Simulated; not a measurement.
TlBr under load (space group Cmmm), r2SCAN+D4 with spin-orbit coupling, rigid bands. Condition of this run: uniaxial stress along [110] of -2 GPa (compression positive) (the target of the relaxation). Band gap 1.58 eV, N_c = 5.12e18 cm⁻³ and N_v = 2.34e19 cm⁻³ at 300 K, conductivity masses along y (a = (4.10, 0.27, 0.00) Å; b = (0.27, 4.10, 0.00) Å; c = (0.00, 0.00, 3.96) Å) of 0.357 mₑ (electrons) and 0.422 mₑ (holes). Take k_BT = 0.02585 eV.

### Question
Find the intrinsic carrier density and the intrinsic Fermi level.

### Answer
n_i = √(N_c N_v) exp(−E_g/2k_BT) = 1.09e19 × exp(−30.56) = 5.9e5 cm⁻³. The level lies (k_BT/2) ln(N_v/N_c) = 20 meV from mid-gap (positive towards the conduction band). Each 0.1 eV added to the gap lowers n_i by a factor of 6.9.

### Question
A film of it is 8 nm thick, with its normal along the direction named. Estimate the confinement energies in an infinite well.

### Answer
ħ²π²/(2m t²) = 0.376 eV·nm²/(m/mₑ × t²) gives 16.5 meV for electrons and 13.9 meV for holes, so the gap would widen to about 1.61 eV. Finite barriers and nonparabolic bands lower this, and with several valleys or bands the heaviest mass along the normal sets the lowest level, not this average.

### Question
What built-in voltage has an abrupt junction with N_A = 1e16 and N_D = 1e17 cm⁻³, all dopants ionised?

### Answer
V_bi = E_g/e − (k_BT/e) ln(N_c N_v/(N_A N_D)) = 1.58 − 0.02585 × 11.69 = 1.28 V, for the computed gap.

Rigid bands with the computed gap; masses take one relaxation time for all states. Geometry: cell and atoms relaxed with r2SCAN+D4.
